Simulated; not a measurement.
Take SnS in the GeS type structure (space group Pnma, No. 62; a = 11.1555 Å, b = 3.9999 Å, c = 4.2608 Å) as the base.

(Cell as relaxed with PBE-D3(BJ).)

Levels (PAW, earlier PAW set): PBE-D3(BJ) (420 eV, no SOC); r2SCAN+rVV10 (500 eV, without spin-orbit coupling).

Each level relaxes its own structure.

| quantity | PBE-D3(BJ) | r2SCAN+rVV10 |
|---|---|---|
| volume per atom | 23.77 Å³ | ? |
| space group | Pnma (No. 62) | ? |
| band gap | 0.70 eV | ? |
| gap character | indirect, Γ–Z (83 % along) → Y–Γ (33 % along) | ? |
| electron mass | 2.7 mₑ along a, 0.13 mₑ along b, 0.21 mₑ along c | ? |

Problem. Predict the r2SCAN+rVV10 column.

Solution. 
- volume per atom, r2SCAN+rVV10: 24.58 Å³
- space group, r2SCAN+rVV10: Pnma (No. 62)
- band gap, r2SCAN+rVV10: 1.02 eV
- gap character, r2SCAN+rVV10: indirect, Γ–Z (83 % along) → Y–Γ (33 % along)
- electron mass, r2SCAN+rVV10: 0.82 mₑ along a, 0.19 mₑ along b, 0.24 mₑ along c

PBE-D3(BJ)'s volume per atom lies 0.81 Å³ below r2SCAN+rVV10's (3.3 %); PBE-D3(BJ)'s band gap lies 0.32 eV below r2SCAN+rVV10's; the two agree on the space group and gap character. The two levels end in clearly different cell shapes (a soft spacing or a collapse), which may drive these differences. Neither level is exact; r2SCAN+rVV10 is the comparison here, not a measurement.

Effective masses come from finite differences of ±0.01 Å⁻¹. Stability against distortions was not tested.
